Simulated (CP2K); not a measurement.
**Several settings converged on TiAl (P4mm, 2 atoms in the cell)**

```
TiAl
1.0
    2.84415     0.00000     0.00000
    0.00000     2.84415     0.00000
    0.00000     0.00000     4.09035
Ti Al
1 1
Direct
  0.00000   0.00000   0.01222
  0.50000   0.50000   0.50000
```

Base method: PBE, GPW, DZVP-MOLOPT-SR-GTH basis, GTH-PBE potentials (GTH_POTENTIALS) (CP2K).

Base settings: CUTOFF = 600 Ry; REL_CUTOFF = 60 Ry; SMEAR/METHOD = GAUSSIAN; SIGMA = 0.1 eV; KPOINTS/SCHEME = MONKHORST-PACK 5 5 4; GAMMA_CENTERED = T; XC_FUNCTIONAL = PBE; Ti/BASIS_SET = DZVP-MOLOPT-SR-GTH; Ti/POTENTIAL = GTH-PBE-q12; Al/BASIS_SET = DZVP-MOLOPT-SR-GTH.

**The k-point mesh at a smearing width of 0.3 eV**

In this ladder: SIGMA = 0.3 eV. Moved along: GAMMA_CENTERED.

Only quantities that move along the ladder and can be compared are tabulated.

| KPOINTS/SCHEME | free energy less the last step's (meV/atom) | pressure (GPa) | largest difference of a force vector from the last step's (eV/Å) |
|---|---|---|---|
| MONKHORST-PACK 4 4 3 | 44.36 | -1.81 | 0.002 |
| MONKHORST-PACK 5 5 4 | 22.43 | -1.38 | 0.008 |
| MONKHORST-PACK 6 6 4 | -0.99 | -1.58 | 0.001 |
| MONKHORST-PACK 7 7 5 | -2.59 | -1.75 | 0.003 |
| MONKHORST-PACK 9 9 6 | 1.26 | -1.76 | 0.003 |
| MONKHORST-PACK 10 10 7 | -0.07 | -1.76 | 0.002 |
| MONKHORST-PACK 13 13 9 | 0.36 | -1.77 | 0.001 |
| MONKHORST-PACK 15 15 11 | 0.00 | -1.77 | 0.000 |

Coarsest KPOINTS/SCHEME that holds the forces within 0.005 eV/Å of the last step, with all finer ones: MONKHORST-PACK 6 6 4; the step before is off by 0.008 eV/Å.

Coarsest KPOINTS/SCHEME that holds the free energy within 5 meV/atom of the last step, with all finer ones: MONKHORST-PACK 6 6 4; the step before is off by 22 meV/atom.

Coarsest KPOINTS/SCHEME that holds the pressure within 0.05 GPa of the last step, with all finer ones: MONKHORST-PACK 7 7 5; the step before is off by 0.19 GPa.

**The width of Methfessel-Paxton smearing**

In this ladder: SMEAR/METHOD = METHFESSEL_PAXTON; KPOINTS/SCHEME = MONKHORST-PACK 8 8 7.

Narrow widths need finer meshes than wide ones, so the last steps can hold mesh noise.

Only quantities that move along the ladder and can be compared are tabulated; pressure and forces are left out, as mesh noise rules them at narrow widths.

```tsv
SIGMA	free energy less the last step's (meV/atom)
1 eV	-4.59
0.5 eV	-3.25
0.3 eV	-1.42
0.2 eV	-0.70
0.1 eV	-0.19
0.05 eV	0.00
```

Widest SIGMA that holds the free energy within 1 meV/atom of the last step, with all finer ones: 0.2 eV; the step before is off by 1.4 meV/atom.

On the base run: the starting cell has typed, rounded lattice constants, without a prior relaxation at this level. Its lattice was rescaled by up to half a per cent. One atom was moved a little off its site on purpose. Spin polarisation is off. Values carry the incompleteness of an atom-centred basis. Without a gap this mesh is coarse (it stands for a supercell whose shortest vector is 14 Å).

Left out of this page: 2 runs of the series outside the window shown, repeating another row's setting, or not comparable.
